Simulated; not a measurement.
Model: C(111) 1x1 surface, 12 top atoms, 3 bilayers, bottom bilayer H-capped and fixed, every top atom capped by H; cell 7.5 x 8.7 Å; two neighbouring H replaced by OH; about 5 Å thick over the host's atoms, 36 atoms held. Computed with PBE-D3(BJ) (plane waves to 420 eV, PAW). Sampling: 2x1x1 k points. The slab states were run without spin polarisation. Results hold for this slab, coverage and mesh. No zero-point or entropy terms are included. Each state was relaxed from one prepared geometry.

End state of this step: SiH4 exchanges a ligand with a surface O-H group and H2 forms. Atoms near the product:

```
atom    x (Å)   y (Å)   z (Å)
------  -----  ------  ------
C(1)    1.249   2.159   6.739
H(14)   0.000  -0.008   7.811
C(31)   2.517  -0.005   6.707
H(45)   2.513  -0.005   7.809
H(46)   3.806   2.155   7.820
H(76)   5.030  -0.006   7.813
H(95)   2.459   0.895  10.052
O(96)   1.208   2.060   8.171
H(97)   1.726   2.825   8.492
Si(a0)  2.215  -3.534   9.571
H(a1)   2.906   0.701  10.627
H(a2)   2.859  -2.191   9.654
H(a3)   0.743  -3.362   9.765
H(a4)   2.750  -4.411  10.654
```

Task: What energy does it take to move H2 into the gas, one a cell, with the surface relaxed behind it, and what are its closest contacts before it leaves?

Result: 0.09 eV. Its closest contacts to the rest of the cell: H(95)...H(45) 2.42 Å, H(95)...O(96) 2.54 Å, H(95)...H(97) 2.59 Å.
